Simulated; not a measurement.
```yaml
crystal:
  lattice:
    - [-0.01318, 8.42286, 8.42268]
    - [8.42324, -0.01334, 8.42283]
    - [8.42363, 8.42340, -0.01373]
  atoms:
    - { symbol: Ga, position: [0.00256, 0.00243, 0.00213] }
    - { symbol: Ga, position: [0.00611, 0.99806, 0.33144] }
    - { symbol: Ga, position: [0.99777, 0.99755, 0.66403] }
    - { symbol: Ga, position: [0.99809, 0.33123, 0.00608] }
    - { symbol: Ga, position: [0.99758, 0.33180, 0.33074] }
    - { symbol: Ga, position: [0.00019, 0.33319, 0.66676] }
    - { symbol: Ga, position: [0.99736, 0.66413, 0.99847] }
    - { symbol: Ga, position: [0.00257, 0.66874, 0.33525] }
    - { symbol: Ga, position: [0.00429, 0.67149, 0.66186] }
    - { symbol: Ga, position: [0.33315, 0.00009, 0.00032] }
    - { symbol: Ga, position: [0.33124, 0.99768, 0.33124] }
    - { symbol: Ga, position: [0.33557, 0.00198, 0.66923] }
    - { symbol: Ga, position: [0.33153, 0.33096, 0.00554] }
    - { symbol: Ga, position: [0.33592, 0.33560, 0.32678] }
    - { symbol: Ga, position: [0.33513, 0.32657, 0.66936] }
    - { symbol: Ga, position: [0.33723, 0.66253, 0.00479] }
    - { symbol: Ga, position: [0.33139, 0.67273, 0.33106] }
    - { symbol: Ga, position: [0.32879, 0.67141, 0.66166] }
    - { symbol: Ga, position: [0.66426, 0.99807, 0.99801] }
    - { symbol: Ga, position: [0.66626, 0.00029, 0.33341] }
    - { symbol: Ga, position: [0.66263, 0.00373, 0.67092] }
    - { symbol: Ga, position: [0.66233, 0.33712, 0.00489] }
    - { symbol: Ga, position: [0.67069, 0.33736, 0.32896] }
    - { symbol: Ga, position: [0.67070, 0.32892, 0.66230] }
    - { symbol: Ga, position: [0.66459, 0.66449, 0.00630] }
    - { symbol: Ga, position: [0.66488, 0.66440, 0.33095] }
    - { symbol: Ga, position: [0.66653, 0.66665, 0.66627] }
    - { symbol: P, position: [0.08540, 0.08352, 0.08469] }
    - { symbol: P, position: [0.08337, 0.08279, 0.41543] }
    - { symbol: As, position: [0.08334, 0.08198, 0.74992] }
    - { symbol: P, position: [0.08260, 0.41556, 0.08420] }
    - { symbol: As, position: [0.08359, 0.41656, 0.41465] }
    - { symbol: As, position: [0.08312, 0.41728, 0.75198] }
    - { symbol: As, position: [0.08420, 0.74928, 0.08313] }
    - { symbol: P, position: [0.08561, 0.75229, 0.41538] }
    - { symbol: P, position: [0.08220, 0.75100, 0.74930] }
    - { symbol: P, position: [0.41565, 0.08231, 0.08359] }
    - { symbol: As, position: [0.41516, 0.08345, 0.41616] }
    - { symbol: P, position: [0.41688, 0.08204, 0.75352] }
    - { symbol: P, position: [0.41666, 0.41674, 0.08314] }
    - { symbol: As, position: [0.41755, 0.41856, 0.41534] }
    - { symbol: As, position: [0.41671, 0.41631, 0.75057] }
    - { symbol: P, position: [0.41679, 0.75106, 0.08439] }
    - { symbol: P, position: [0.41596, 0.75103, 0.41430] }
    - { symbol: As, position: [0.41530, 0.74980, 0.75140] }
    - { symbol: As, position: [0.74941, 0.08421, 0.08222] }
    - { symbol: As, position: [0.75198, 0.08425, 0.41691] }
    - { symbol: P, position: [0.75003, 0.08225, 0.75004] }
    - { symbol: P, position: [0.75015, 0.41770, 0.08428] }
    - { symbol: P, position: [0.75093, 0.41660, 0.41467] }
    - { symbol: As, position: [0.74882, 0.41534, 0.75144] }
    - { symbol: P, position: [0.74879, 0.74922, 0.08330] }
    - { symbol: As, position: [0.75037, 0.74903, 0.41529] }
    - { symbol: As, position: [0.75012, 0.75062, 0.75202] }
```

The mixing enthalpy is taken against the end members in the zinc blende type, relaxed in the same cell and mesh.

Level of theory: PBE (plane waves to 420 eV, PAW). Spin–orbit coupling is left out; PBE gaps are too small against experiment. Its k-point mesh 2×2×2 shifted by 0.5, 0.5, 0.5, Fermi–Dirac width 0.01 eV.

Q: Give the composition and order of this alloy cell, and its volume, bond lengths, mixing enthalpy and gap.

A: A 54-atom cell of Ga(P,As) started in the zinc blende structure, site fractions P 0.519, As 0.481, short-range order +0.06 among the nearest mixed sites (0 is random, a negative value favours unlike neighbours), space group P1 at the end.
The volume per atom is 22.19 Å³. The Ga–P bonds (within 1.22 times the sum of covalent radii) is 2.405 Å on average, from 2.373 to 2.428 (56). The As–Ga bonds (within 1.22 times the sum of covalent radii) is 2.465 Å on average, from 2.444 to 2.494 (52), the mixing enthalpy per site of the mixed sublattice is 18 meV and the departure of the mean lattice parameter from Vegard's line is under 0.15 %, inside the noise of the relaxations. The PBE gap over the mesh and listed points off it is 0.80 eV.
